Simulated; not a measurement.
## Short convergence ladders for ScSi2Ni2 (I4mm, 5 atoms in the cell)

```
Sc(SiNi)2
1.0
   -1.89698     1.89698     4.73090
    1.89698    -1.89698     4.73090
    1.89698     1.89698    -4.73090
Sc Si Ni
1 2 2
Direct
  0.00528   0.00528   0.00000
  0.62206   0.62206   0.00000
  0.37794   0.37794   0.00000
  0.25000   0.75000   0.50000
  0.75000   0.25000   0.50000
```

Base method: PBEsol, default PAW files made with PBE (plane waves).

Base settings: basis.ecutwfc = 420 eV; kpoints.mp_grid.grid = 12 12 12; hamiltonian.xc = pbesol; hamiltonian.pseudopotentials = {kind: paw} (the program's default PAW files); scf.occupations.method = fermi_dirac; scf.occupations.width = 0.1 eV.

The count of work is k-points × plane waves × bands × iterations; it is no time. Core times come from one kind of shared machine, to one figure; runs under 30 s give none.

**Shifted k-point meshes**

In this ladder: kpoints.mp_grid.shift = 0.5 0.5 0.5.

Only quantities that move along the ladder and can be compared are tabulated.

```tsv
kpoints.mp_grid.grid	free energy less the last step's (meV/atom)	pressure (GPa)	largest difference of a force vector from the last step's (eV/Å)	count of work / last
2 2 2	14.25	0.17	0.149	0.0026
3 3 3	-9.93	-0.76	0.126	0.0045
4 4 4	13.91	-0.50	0.096	0.0083
6 6 6	-0.99	-0.50	0.008	0.021
8 8 8	0.39	-0.50	0.010	0.042
10 10 10	-0.09	-0.51	0.002	0.075
12 12 12	0.02	-0.51	0.000	0.12
26 26 26	0.00	-0.51	0.000	1.0
```

Coarsest kpoints.mp_grid.grid that holds the free energy within 5 meV/atom of the last step, with all finer ones: 6 6 6, at 0.021 of the last step's count of work; the step before is off by 14 meV/atom.

Coarsest kpoints.mp_grid.grid that holds the pressure within 0.5 GPa of the last step, with all finer ones: 3 3 3, at 0.0045 of the last step's count of work; the step before is off by 0.67 GPa.

Coarsest kpoints.mp_grid.grid that holds the forces within 0.005 eV/Å of the last step, with all finer ones: 10 10 10, at 0.075 of the last step's count of work; the step before is off by 0.010 eV/Å.

**The width of Fermi-Dirac smearing**

In this ladder: kpoints.mp_grid.grid = 20 20 20.

Narrow widths need finer meshes than wide ones. At 0.1 eV, the narrowest here, the shifted meshes above already agree closely from 12 12 12 on.

Only quantities that move along the ladder and can be compared are tabulated; pressure and forces are left out.

| scf.occupations.width | free energy less the last step's (meV/atom) | energy extrapolated to zero width less the last step's (meV/atom) | core time / last (rough) |
|---|---|---|---|
| 1 eV | -911.60 | 26.87 | 2 |
| 0.5 eV | -217.76 | -7.07 | 1 |
| 0.3 eV | -76.35 | -5.95 | 1 |
| 0.2 eV | -30.11 | -2.27 | 1 |
| 0.1 eV | 0.00 | 0.00 | 1 |

Widest scf.occupations.width that holds the free energy within 5 meV/atom: not settled: the last two steps still differ by 30 meV/atom, over half the tolerance, so the ladder does not show it.

Widest scf.occupations.width that holds the energy extrapolated to zero width within 2 meV/atom: not settled: the last two steps still differ by 2.3 meV/atom, over half the tolerance, so the ladder does not show it.

The extrapolation to zero width removes most of the smearing's effect on the energy.

**The mesh under tetrahedron occupations**

In this ladder: scf.occupations.method = tetrahedron; scf.occupations.width = default.

Only quantities that move along the ladder and can be compared are tabulated.

| kpoints.mp_grid.grid | free energy less the last step's (meV/atom) | largest difference of a force vector from the last step's (eV/Å) | count of work / last | core time / last (rough) |
|---|---|---|---|---|
| 5 5 5 | 2.19 | 0.076 | 0.020 | – |
| 6 6 6 | -0.80 | 0.069 | 0.032 | – |
| 8 8 8 | 0.14 | 0.007 | 0.063 | – |
| 12 12 12 | -0.03 | 0.001 | 0.17 | 0.2 |
| 18 18 18 | 0.01 | 0.001 | 0.51 | 0.5 |
| 23 23 23 | 0.00 | 0.000 | 1.0 | 1 |

Coarsest kpoints.mp_grid.grid that holds the free energy within 1 meV/atom of the last step, with all finer ones: 6 6 6, at 0.032 of the last step's count of work; the step before is off by 2.2 meV/atom.

Coarsest kpoints.mp_grid.grid that holds the forces within 0.02 eV/Å of the last step, with all finer ones: 8 8 8, at 0.063 of the last step's count of work; the step before is off by 0.069 eV/Å.

On the base run: the starting cell comes from a database of computed structures (which also holds hypothetical and non-ambient phases and stackings), without a prior relaxation at this level. Its lattice was rescaled by up to half a per cent. One atom was moved a little off its site on purpose. Spin polarisation is off. The program's pressure includes its estimate of the finite-basis (Pulay) stress.

Left out of this page: 2 runs of the series outside the window shown, repeating another row's setting, or not comparable.

Keys are those of the program.
